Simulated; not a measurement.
Starting structure for the (010) surface of C54 TiSi2 (orthorhombic axes named in order of length, a < b < c, so the surface normal is the middle-length axis) in its 1x1 cell (cut with top plane Ti, bottom plane Ti), outermost plane spacing 0.72 Å in the ideal cut (one of several cuts of this face), with 1 Ti a cell over the bulk's ratio.

```xyz
16
Lattice="4.8070 0.0000 0.0000 2.4035 4.2805 0.0000 0.0000 0.0000 26.5000" Properties=species:S:1:pos:R:3 pbc="T T T"
Ti     1.2018     2.1402     8.0814
Si     2.4035     0.0000     8.8006
Si     3.6053     2.1402     9.4297
Ti     0.0000     0.0000    10.1488
Si     1.2018     2.1402    10.8680
Si     2.4035     0.0000    11.4971
Ti     3.6053     2.1402    12.2163
Si     0.0000     0.0000    12.9355
Si     1.2018     2.1402    13.5645
Ti     2.4035     0.0000    14.2837
Si     3.6053     2.1402    15.0029
Si     0.0000     0.0000    15.6320
Ti     1.2018     2.1402    16.3512
Si     2.4035     0.0000    17.0703
Si     3.6053     2.1402    17.6994
Ti     0.0000     0.0000    18.4186
```

Computed with PBE (plane waves to 420 eV, PAW).

Slab: 16 atoms, Si10Ti6, 10.3 Å thick at the start (thin: gaps and levels are the slab's own); k 9x9x1, smearing 0.1 eV, dipole-corrected; all atoms relaxed; symmetry of the start imposed; no spin, no spin-orbit, no U.

Question: Which atoms move most when this structure relaxes, how far, and what energy is gained?

Answer: the energy falls by 0.42 eV. Moves over a fifth of the largest (Å, atoms counted from 1):

| atom | Δx | Δy | Δz |
|---|---|---|---|
| Ti1 | 0.00 | 0.00 | 0.22 |
| Ti16 | 0.00 | 0.00 | -0.22 |
| Si2 | 0.00 | 0.00 | -0.12 |
| Si15 | 0.00 | 0.00 | 0.12 |
| Si5 | 0.00 | 0.00 | 0.07 |
| Si12 | 0.00 | 0.00 | -0.07 |
| Ti4 | 0.00 | 0.00 | -0.06 |
| Ti13 | 0.00 | 0.00 | 0.06 |

Path of the relaxation:

| step | E − E_final (eV) | largest force component (eV/Å) |
|---|---|---|
| 1 | 0.418 | 1.370 |
| 2 | 0.043 | 0.367 |
| 3 | 0.008 | 0.124 |
| 4 | 0.001 | 0.044 |
| 5 | 0.000 | 0.028 |
| 6 | 0.000 | 0.005 |
